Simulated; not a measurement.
# H on the 1x1 (0001) surface of beta Si3N4 (cut with top plane 4 N + 3 Si), one in a 1x1 cell, started at the site 'top N #2'

Host crystal: beta Si3N4, with a band gap (PBE, scalar-relativistic without spin-orbit coupling).

Level of theory: PBE (plane waves to 420 eV, PAW).

Set-up: 43 atoms, 7.8 Å thick at the start under the adsorbate (thin: gaps and levels are the slab's own); mesh 3x3x1; 0.01 eV smearing; dipole correction on; 21 atoms held, the rest relaxed; no symmetry held; spin-polarised, ending with about 1.0 μB a cell; orders that need a larger cell were not tried, no spin-orbit, no U, no dispersion correction. At the end it is bonded to N. In PBE it is, or lies within 0.03 eV of, the lowest of the starts that converged.

- adsorption energy against ½ H2(g) = -0.91 eV
- gap of the slab on its k-mesh = 1.42 eV
- highest filled level below the top vacuum level = 4.95 eV
- change of the step from the bottom to the top vacuum level, against the clean slab = -0.47 eV
- energy released by relaxation = 1.80 eV
- height of the binding atom over the mean of the host atoms within 0.3 Å of the top one = 0.730 Å
- magnetic moment of the cell = 1.00 μB
- nearest host atoms of the binding atom = N at 1.02 Å, Si at 2.33 Å, Si at 2.38 Å
- largest move of a host atom = 0.44 Å
- caution = the clean host was not checked against rearrangement in a larger or rattled cell
- note = in the relaxation the adsorbate left its starting site by 0.6 Å
- cost = very roughly 26 core-minutes

A negative adsorption energy means that the adsorbate is more stable on the surface than in its reference.
